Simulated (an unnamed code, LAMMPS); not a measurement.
## Σ145 (12 1 0) [001] symmetric tilt, annealed from start 1, in Si (diamond structure)

Cell 65.87 × 16.41 × 26.19 Å, Si1368, 1368 atoms. Prepared with modified Tersoff potential of Kumagai et al. (Si.tersoff.mod) (LAMMPS): 40 ps at 1250 K, cooling over 40 ps and minimisation with the cell free along the normal, at the potential's lattice parameter; then scaled to the PBE one. 

All values below come from PBE, support functions at accuracy medium on the grid of 420 eV (PAW; the unnamed code).

Basis: localised support functions (accuracy medium) on a full density matrix. k-points: zone centre alone; occupations: Fermi-Dirac, 0.020 eV; spin polarisation not allowed. Spin-orbit coupling is left out.

```yaml
energy over the perfect crystal(s), per atom: 94 meV/atom
boundary energy (mean of two; the reference samples k-space alike but not identically): 0.95 J/m²
Kohn-Sham gap of the cell on its k-mesh: 0.15 eV
weight_of_the_highest_filled_level_on_the_atoms_near_the_boundaries: 0.78
weight_of_the_lowest_empty_level_on_the_atoms_near_the_boundaries: 0.71
coordination (neighbours within 2.814 Å): 96.3 % 4-fold, 3.7 % 5-fold, 0.1 % 6-fold
Si-Si bonds, mean ± spread: 2.388 ± 0.059 Å
bond angles, mean ± spread: 109.2° ± 8.7°
pressure: -0.81 GPa
cost_of_the_final_run: very roughly 3 core-hours, 15 SCF iterations, 28 GiB
```
